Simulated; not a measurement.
Ge_Si in beta Si3N4: one set of geometries, relaxed with PBE, evaluated (PAW, plane waves to 420 eV, 500 eV under r2SCAN) with PBE, r2SCAN.

Cell and caveats: 84-site cell; 2×2×2 shifted k-points; start: the Si(2,4-fold) site; energies good to tenths of an eV; flagged in the runs: a doubtful potential alignment, a host whose relaxation on this sampling wasn't shown to rest, a strain field that reaches the edge of the cell.

```
quantity                                                                      PBE       r2SCAN
--------------------------------------------------------  -----------------------  -----------
host gap (eV)                                                                4.25         4.90
ε(0/−1) above the VBM (eV)                                              not bound  not settled
neutral formation energy against germanium, silicon (eV)                     2.58         2.57
carrier at charge −1                                                  not settled  not settled
```

PBE narrows the gap by 0.65 eV against r2SCAN, the highest level run.

"Not bound" means that the level comes out above the conduction band edge in this cell; a shallow level, bound over tens of ångströms, can't be resolved here. The added electron still lengthens the Ge–N bonds from 1.83 Å to between 1.91 and 1.94 Å under PBE, which suggests that it sits partly at the germanium.

The program is an electronic-structure code.
